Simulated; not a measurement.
**The (001) surface of rutile RuO2 in its 1x1 cell (cut with top plane 2 O + Ru, bottom plane 2 O + Ru), outermost plane spacing 1.56 Å in the ideal cut**

Calculation: r2SCAN, at the PBE geometry (plane waves to 500 eV, PAW).

Slab: 24 atoms, O16Ru8, 10.9 Å thick at the start; k 8x8x1, smearing 0.1 eV, dipole-corrected; single point; on the structure that PBE left under its start's symmetry; no spin, no spin-orbit, no U.

The surface energy (mean of both faces) is 1.94 J/m^2, the work function of the top face is 4.50 eV and the cost is very roughly 4 core-minutes.
